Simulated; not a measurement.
Unnamed-code run on Mn3GaC (P4mm, 5 atoms in the cell): self-consistent single point.

Method: PBEsol, default PAW files made with PBE (plane waves; the unnamed code).

```yaml
crystal:
  lattice:
    - [3.96481, 0.00000, 0.00000]
    - [0.00000, 3.96481, 0.00000]
    - [0.00000, 0.00000, 3.96481]
  atoms:
    - { symbol: Mn, position: [0.01261, 0.50000, 0.50000], spin: 4.0 }
    - { symbol: Mn, position: [0.50000, 0.00000, 0.50000], spin: 4.0 }
    - { symbol: Mn, position: [0.50000, 0.50000, 0.00000], spin: 4.0 }
    - { symbol: Ga, position: [0.00000, 0.00000, 0.00000] }
    - { symbol: C, position: [0.50000, 0.50000, 0.50000] }
```
(The spins are starting values, not results.)

Reference input (self-consistent single point, DFT, PBEsol, plane waves, default PAW files made with PBE): basis.ecutwfc = 420 eV; kpoints.mp_grid.grid = 7 7 7; hamiltonian.xc = pbesol; hamiltonian.pseudopotentials = {kind: paw} (the program's default PAW files); magnetization.spin_polarized = true; scf.occupations.method = gaussian; scf.occupations.width = 0.1 eV. This run's input differs from it in these lines:

Unnamed-code input:
```diff
@@ -15,3 +15,3 @@
 kpoints:
-  mp_grid: { grid: [7, 7, 7] }
+  mp_grid: { grid: [12, 12, 12] }
 hamiltonian:
@@ -22,3 +22,3 @@
 scf:
-  occupations: { method: gaussian, width: 0.1 }
+  occupations: { method: cold, width: 0.01 }
 output:
```

Output, abridged:

```
SCF iter   1: F=—  HF=-15596.756955 eV  |F-HF|=—  |Δ(HF+E_count)|=         —  Δρ=1.26e-1 (↑1.26e-1 ↓8.08e-2)  dr2=5.27e0  dr2_m=5.44e0  M=7.396 μB ∫|m|=7.980 μB  β_m=0.30  ethr=3.10e-3  ⟨swp⟩=5.4  Hψ=58416  notcnv=0
Mixer restart at iter 1: flushing history
all-band conjugate gradients solve this SCF's bands
preconditioner: auto → Kerker (q_TF=auto, 2.726 Å⁻¹)
spin=Collinear: Kerker preconditioning applied to the charge; magnetization (m = ρ↑ − ρ↓) channel mixes plain (no charge-response kernel on spin).
   [... lines left out ...]
SCF iter  15: F=—  HF=-15596.218755 eV  |F-HF|=—  |Δ(HF+E_count)|=   1.75e-7  S|Δr|=    0.00e0  Δρ=1.88e-5 (↑1.88e-5 ↓1.36e-5)  dr2=2.27e-7  dr2_m=6.98e-8  M=6.138 μB ∫|m|=7.011 μB  β_m=0.59  ethr=3.08e-9  ⟨swp⟩=2.0  Hψ=21038  notcnv=0  defer=2020
SCF iter  16: F=-15596.218755 eV  HF=-15596.218755 eV  |F-HF|=1.04e-7  |Δ(HF+E_count)|=   4.05e-8  S|Δr|=    0.00e0  Δρ=1.03e-5 (↑4.27e-6 ↓1.03e-5)  dr2=9.90e-8  dr2_m=2.03e-8  M=6.138 μB ∫|m|=7.011 μB  ethr=1.61e-10  ⟨swp⟩=9.9  Hψ=76964  notcnv=0
SCF 1 converged in 16 iterations: F = -15596.218755 eV  dr2 = 9.90e-8
   [... lines left out ...]
WARN: an SCF from ferrimagnetic starting moments (4.00, 4.00, -4.00, 0.00, 0.00 Bohr magnetons, atom by atom) was not made, by what the run has read of turns …
Absolute magnetization: 6.9999 μB (∫|ρ↑−ρ↓|, with the PAW one-centre terms)
Free energy (F): -15596.218755 eV
Fermi energy:    14.492104 eV
   [... lines left out ...]
  atom   5  C      0.56020981    -0.00000000     0.00000000
--- Stress (GPa, compression-positive) ---
      -21.094653      -0.000000       0.000000
       -0.000000     -21.135877       0.000000
        0.000000       0.000000     -21.135877
  P = ⅓ Tr σ = -21.1221 GPa (-211.221 kbar)
  The stress holds the Pulay correction. Without it, at fixed plane waves, as pw.x and ABINIT print it: P = -21.2442 GPa
```

The run converged in 16 iterations. Against the reference run the free energy rises by 2.5 meV/atom, the pressure hardly changes (-21.05 to -21.12 GPa), the largest force hardly changes (0.834 to 0.838 eV/Å) and the size of the net moment stays at 1.23 μB/atom.

The starting cell comes from a database of computed structures (which also holds hypothetical and non-ambient phases and stackings), without a prior relaxation at this level. Its lattice was rescaled by up to half a per cent. One atom was moved a little off its site on purpose. The magnetic order is the one reached from the typed start; others were not searched systematically. The program warned that, by what it read of turns of the moments, another magnetic order lies lower. With a pressure of about -21 GPa the cell is away from its equilibrium volume at this level. The unnamed code's pressure includes its estimate of the finite-basis (Pulay) stress.

Cost on one core of a shared machine: roughly 3 min.
